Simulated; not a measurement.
PdI₂ (Pnnm, No. 58, 6 atoms in the cell; start mp-569017; a measured phase of this formula has another space group), treated with r²SCAN (PAW).

Run with plane-wave cutoff 500 eV, 6×6×10 k mesh (along the axes of the cell as run), Fermi–Dirac smearing 0.05 eV, scalar-relativistic PAW data made under PBE.

Cell (relaxed at this level):

Space group Pnnm (No. 58); a = 6.9986 Å, b = 8.0552 Å, c = 3.8679 Å, α = 90.00°, β = 90.00°, γ = 90.00°

```json
[
 {"atom": "Pd", "site": "2a", "symmetry": "..2/m", "x": "0.0000", "y": "0.0000", "z": "0.0000"},
 {"atom": "I", "site": "4g", "symmetry": "..m", "x": "0.3025", "y": "0.3597", "z": "0.0000"}
]
```

**Question.** Estimate the band gap that the calculation returns.

**Answer.** 
band gap: 0.95 eV (on the SCF k mesh)

Note: the relaxation could not lower the start's symmetry, so the cell can be a saddle point above a distorted one.

Spin–orbit coupling is not included; with these elements it can move the gap by several tenths of an eV or more.

Computed values are for the static lattice.

The result took about 8 core-minutes (a rough figure).

A start named mp-… is a Materials Project structure, which need not be a measured phase.
